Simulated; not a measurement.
Structures of equal composition on the (110) surface of bcc Ta: a layer of Mn in place of the second plane; a layer of Mn in place of the third plane. The slabs share one bottom face, and each structure is named by its start. These are constructed structures in small cells; real faces may alloy, dewet or reconstruct in larger ones, and not all known structures of the face are among them. Slabs of about 11 Å with all that they carry, Fermi-Dirac smearing of 0.1 eV. Bottom of the slabs: a bare face, its two planes held. Relaxed from the named starts with such symmetry as they have, on meshes of like density; energies extrapolated to zero smearing; no spin-orbit coupling, no U. Spin-polarised runs, if any, are marked in brackets, and their order is one that fits the cell; the others ran without spin.

Level of theory: PBE (plane waves to 420 eV, PAW).

Q: Order them by energy per 1x1 cell (lowest first) at the level PBE.

A: a layer of Mn in place of the third plane (0.000 eV [spin, 0.3 μB a cell]), a layer of Mn in place of the second plane (0.083 eV [spin, 0.3 μB a cell])
